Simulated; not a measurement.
Data:

```yaml
crystal:
  lattice:
    - [-1.44621, 1.44621, 1.44621]
    - [1.44621, -1.44621, 1.44621]
    - [1.44621, 1.44621, -1.44621]
  atoms:
    - { symbol: V, position: [0.00000, 0.00000, 0.00000] }
```

The numbers are results of PBEsol, DFPT electron-phonon coupling, linearised Boltzmann equation (plane waves, PAW, scalar-relativistic), not measurements. Condition of this run: hydrostatic pressure 15 GPa (the target of the relaxation). Geometry: relaxed with this functional, without spin-orbit coupling, then loaded as said.

**Question.** Estimate the phonon-limited resistivity at 300 K, by direction if it differs.

**Answer.** 19.2 μΩ·cm.

**Question.** And the electrons' mean free path at that temperature?

**Answer.** 1.91 nm, weighted by the current that each state carries. Wires not much wider than this gain resistivity from their walls.

A metal at this level (no band gap). Only scattering by harmonic phonons is included (no impurities, grain boundaries, electron-electron scattering or thermal expansion). Spin-orbit coupling is left out. Values near or above 100 μΩ·cm, or paths under about 2 nm, lie near resistivity saturation, where the Boltzmann equation overshoots. The squared frequency of the phonon mode least converged on the k mesh is uncertain by 11 %. The run warned that the eigensolver left some states short of its tolerance. Halving the electron mesh (40x40x40) moves the resistivity by up to 2 % at 300 K, the mean free path by up to 3 %. Smearing 0.20 eV; phonons on a 7x7x7 q mesh, which this run doesn't test.

Treated as nonmagnetic (a ferromagnetic start lost its moment, other orders weren't tried): V (Im-3m).
